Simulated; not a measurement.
## A computed series for TiB2: response to strain

The reference is TiB₂ (space group P6/mmm, No. 191).

```xyz
3
Lattice="3.0174 0.0000 0.0000 -1.5087 2.6131 0.0000 0.0000 0.0000 3.1851" Properties=species:S:1:pos:R:3 pbc="T T T"
Ti     0.0000     0.0000     0.0000
B      0.0000     1.7421     1.5925
B      1.5087     0.8710     1.5925
```

Cartesian axes are those of the cell as printed.

Strains are applied to the cell and any free atomic positions relax; under biaxial strain the out-of-plane vector relaxes too; under stress the whole cell relaxes.

Calculations: PBEsol/PAW, scalar-relativistic without spin-orbit coupling.

Notes on the quantities. pressure: mean of the normal stresses, compression positive; energy relative to the base: free energy F.

```csv
change,pressure,energy relative to the base,shortest interatomic distance
base,0.0 GPa,0 meV/atom,174.2 pm
"biaxial strain +2.11 %, plane normal [001]",-9.0 GPa,–,177.9 pm
"biaxial strain +2.59 %, plane normal [001]",-10.9 GPa,–,178.7 pm
isotropic strain −4.19 %,44.0 GPa,+125 meV/atom,166.9 pm
isotropic strain −1.32 %,11.5 GPa,+11 meV/atom,171.9 pm
uniaxial strain ε_xx = +3.68 %,-9.4 GPa,+22 meV/atom,174.8 pm
uniaxial strain ε_yy = −2.79 %,8.7 GPa,+15 meV/atom,170.1 pm
uniaxial strain ε_yy = −1.04 %,3.1 GPa,+2.0 meV/atom,172.6 pm
uniaxial strain ε_yy = +0.44 %,-1.2 GPa,+0.3 meV/atom,174.4 pm
"uniaxial stress, 1 GPa tension along z",–,+0.1 meV/atom,174.1 pm
```

The mesh was chosen for an insulator and is coarse for the gapless case. Without a gap, meshes like the base's 13×13×10 leave anisotropic stresses uncertain by several tenths of a GPa, and small strain energies with them. Stability under load was not tested beyond the relaxation. All final runs are without spin polarisation.
